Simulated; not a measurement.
(Ge)1/(ZnSe)7 zinc blende (110) superlattice on GaAs (the substrate's cell is 0.1 % off cubic on its mesh, so the two in-plane strains differ)

A (110) superlattice of 1 layers of Ge and 7 of ZnSe (both in the zinc blende type), in-plane lattice that of GaAs; the cell holds Ge2Zn7Se7; the substrate's cell, relaxed on its own mesh, departs from cubic by 0.1 %.

Level of theory: PBE (plane waves to 420 eV, PAW). No spin–orbit coupling; PBE gaps are too small against experiment. Its k-point mesh 8×6×2, Fermi–Dirac width 0.01 eV.

| Quantity | Value |
|---|---|
| period | 16.32 Å |
| in-plane lattice vector | 4.064 Å |
| strain of bulk Ge held on this lattice, in plane and along the normal | -0.24 and -0.34 %, then +0.22 % |
| PBE gap of the superlattice over the mesh and listed points off it | 0.69 eV |

```
CELL_PARAMETERS angstrom
      4.06417     0.00000     0.00000
      0.00000     5.74176     0.00000
      0.00000     0.00000    16.31935
ATOMIC_POSITIONS crystal
  Ge 0.00000 0.00588 0.00000
  Ge 0.50000 0.24562 0.00000
  Zn 0.50000 0.48016 0.12329
  Se 0.00000 0.74645 0.12583
  Zn 0.00000 0.00692 0.25090
  Se 0.50000 0.25436 0.25351
  Zn 0.50000 0.50438 0.37670
  Se 0.00000 0.75379 0.37507
  Zn 0.00000 0.00348 0.50000
  Se 0.50000 0.25289 0.50000
  Zn 0.50000 0.50438 0.62330
  Se 0.00000 0.75379 0.62493
  Zn 0.00000 0.00692 0.74910
  Se 0.50000 0.25436 0.74649
  Zn 0.50000 0.48016 0.87671
  Se 0.00000 0.74645 0.87417
```
